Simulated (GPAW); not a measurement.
# Several settings converged on Pt (Fm-3m, 1 atom in the cell)

```xyz
1
Lattice="0.0000 1.9541 1.9541 1.9541 0.0000 1.9541 1.9541 1.9541 0.0000" Properties=species:S:1:pos:R:3 pbc="T T T"
Pt     0.0000     0.0000     0.0000
```

Base method: PBEsol, GPAW PAW datasets PBEsol (made by gpaw-setup) (plane waves; GPAW).

Base settings: mode = pw; ecut = 600 eV; xc = PBEsol; kpts = 12 12 12; mesh shift (steps) = 0 0 0; occupations.name = methfessel-paxton; occupations.width = 0.1 eV; occupations.order = 0; nbands = -5; convergence.density = 1e-05 e/electron.

The count of work is k-points × plane waves × bands × iterations; it is no time. Core times come from one kind of shared machine, to one figure; runs under 30 s give none.

**The width of Fermi-Dirac smearing**

In this ladder: kpts = 20 20 20; occupations.name = fermi-dirac; occupations.order = default.

Narrow widths need finer meshes than wide ones, so the last steps can hold mesh noise.

Only quantities that move along the ladder and can be compared are tabulated; pressure is left out, as mesh noise rules it at narrow widths, and forces are zero by symmetry.

```csv
occupations.width,free energy less the last step's (meV/atom),energy extrapolated to zero width less the last step's (meV/atom)
1 eV,-1464.20,-220.80
0.5 eV,-455.64,-81.23
0.3 eV,-191.40,-31.85
0.2 eV,-92.03,-12.07
0.1 eV,-20.58,-0.96
0.05 eV,0.00,0.00
```

Widest occupations.width that holds the free energy within 5 meV/atom: not settled: the last two steps still differ by 21 meV/atom, over half the tolerance, so the ladder does not show it.

Widest occupations.width that holds the energy extrapolated to zero width within 2 meV/atom of the last step, with all finer ones: 0.1 eV; the step before is off by 12 meV/atom.

The extrapolation to zero width removes most of the smearing's effect on the energy.

**The width of Methfessel-Paxton smearing**

In this ladder: kpts = 20 20 20; occupations.order = 1.

Narrow widths need finer meshes than wide ones, so the last steps can hold mesh noise.

Only quantities that move along the ladder and can be compared are tabulated; pressure is left out, as mesh noise rules it at narrow widths, and forces are zero by symmetry.

```tsv
occupations.width	free energy less the last step's (meV/atom)
1 eV	-49.13
0.5 eV	-10.25
0.3 eV	-1.17
0.2 eV	0.21
0.1 eV	0.13
0.05 eV	0.00
```

Widest occupations.width that holds the free energy within 2 meV/atom of the last step, with all finer ones: 0.3 eV; the step before is off by 10 meV/atom.

**The mesh under tetrahedron occupations**

In this ladder: occupations.name = improved-tetrahedron-method; occupations.width = default; occupations.order = default.

Only quantities that move along the ladder and can be compared are tabulated.

```tsv
kpts	free energy less the last step's (meV/atom)	pressure (GPa)	count of work / last	core time / last (rough)
6 6 6	-133.99	-0.60	0.016	–
7 7 7	27.95	3.04	0.036	–
9 9 9	-21.89	1.68	0.033	–
11 11 11	-15.89	1.49	0.053	–
14 14 14	-6.11	1.73	0.098	–
17 17 17	-0.34	1.85	0.17	0.1
22 22 22	-0.12	1.80	0.33	0.1
27 27 27	-0.02	1.77	0.49	0.4
34 34 34	0.00	1.77	1.0	1
```

Coarsest kpts that holds the free energy within 0.5 meV/atom of the last step, with all finer ones: 17 17 17, at 0.17 of the last step's count of work and about 0.1 of the last step's time; the step before is off by 6.1 meV/atom.

Coarsest kpts that holds the pressure within 1 GPa of the last step, with all finer ones: 9 9 9, at 0.033 of the last step's count of work; the step before is off by 1.3 GPa.

On the base run: the starting cell has typed, rounded lattice constants, without a prior relaxation at this level. Its lattice was rescaled by up to half a per cent. Spin polarisation is off.

Left out of this page: 4 runs of the series outside the window shown, repeating another row's setting, or not comparable.
